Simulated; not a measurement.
## rock-salt MgO (0 0 1) on zinc-blende GaSb (0 0 1) (film strained to the substrate, faces as cut)

A periodic stack without vacuum, rock-salt MgO (0 0 1) on zinc-blende GaSb (0 0 1) (film strained to the substrate, faces as cut): substrate slab Ga5Sb6, film Mg12O12, surface cells [[1, 0], [1, 1]] and [[0, -1], [2, 1]], film strained by +3.3 and +3.3 %, faces Sb/Sb and MgO/MgO as cut (like faces can put a slab off its formula).

The start was prepared with a machine-learned potential, and the result is one local minimum, with the in-plane cell held and forces under 0.04 eV/Å; the film can end far from its bulk form.

The numbers are results of PBE (plane waves to 420 eV, PAW), not measurements. Spin–orbit coupling is left out. Its k-point mesh 5×5×1, Fermi–Dirac width 0.05 eV.

* **interface area**: 19.3 Å²
* **period**: 31.29 Å
* **gaps between the outermost planes at the two interfaces**: 3.30 and 2.36 Å
* **Mg–Sb contacts across the interfaces within 1.22 times the sum of covalent radii**: 4, mean 3.26 Å
* **O–Sb contacts across the interfaces within 1.22 times the sum of covalent radii**: 1, mean 2.44 Å
* **spin-polarised check at this geometry**: falls back to no moment
* **slope of the mean potential energy in the substrate**: +6.6 MV/cm × e

```
Ga5Mg12O12Sb6
1.0
    4.39171     0.00000    -0.10585
    0.00000     4.39298     0.00004
   -1.86320     2.19675    31.34896
Ga Sb Mg O
5 6 12 12
Cartesian
 -0.53466   4.39270   5.52456
  1.33307   2.19656   2.28826
 -0.40512   4.39260  11.73227
  1.71583   2.19618   8.57865
  1.86092   2.19607  14.80367
 -0.73068   2.19623   3.95738
  2.48526   4.39308   1.28733
 -0.43986   2.19613  10.16654
  1.69731   4.39269   7.01033
 -0.29915   2.19626  16.38548
  1.82911   4.39259  13.20692
 -0.22570   4.39333  21.78704
  1.97026   2.19684  21.73256
  1.91982   4.39334  19.68609
 -0.27764   2.19685  19.68378
 -0.12362   4.39329  25.96914
  2.07462   2.19679  25.91626
  2.02114   4.39331  23.82973
 -0.17358   2.19682  23.87574
 -0.02962   4.39328  30.16253
  2.20767   2.19677  30.11003
  2.12230   4.39328  28.02403
 -0.06659   2.19679  28.04004
  1.97293   4.39339  21.78859
 -0.22188   2.19689  21.83629
 -0.27473   4.39337  19.73703
  1.92451   2.19689  19.67875
  2.07728   4.39337  25.96674
 -0.11840   2.19688  26.01428
 -0.17080   4.39337  23.92757
  2.02495   2.19689  23.87436
  2.17849   4.39332  30.10408
 -0.04178   2.19681  30.29348
 -0.06595   4.39334  28.11121
  2.12952   2.19686  28.05749
```
